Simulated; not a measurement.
Band offset of GaP/AlAs (10-10) on GaP by the potential line-up, from a (10-10) superlattice of 4 layers of GaP and 4 of AlAs (both in the wurtzite type), in-plane lattice that of GaP; the cell holds Ga8P8Al8As8 (GaP and AlAs held in this type, which need not be the stable form). Offsets are the edge of AlAs less that of GaP.

Values marked by level come from PBE (plane waves to 420 eV, PAW); HSE06 (plane waves to 420 eV, PAW). Geometries and values that name no level are of the first. Scalar-relativistic, without spin–orbit coupling; PBE gaps are too small against experiment. Its k-point mesh 6×4×1, Fermi–Dirac width 0.01 eV. HSE06 ran on meshes of its own (5×3×3); its edges and gaps are taken over the mesh and over extra points off it, mostly where PBE has its edges.

```csv
quantity (eV),GaP,AlAs
valence edge over the bulk's mean potential (HSE06),3.039,1.186
conduction edge over the same (HSE06),5.115,3.039
```

In the superlattice the mean electrostatic potential energy in AlAs lies +1.986 eV against that in GaP (PBE).

**Question.** Work out the offsets and the type of alignment.

**Answer.** Valence: 1.186 − (3.039) + (+1.986) = +0.13 eV. Conduction: 3.039 − (5.115) + (+1.986) = -0.09 eV. The junction is type I (straddling).
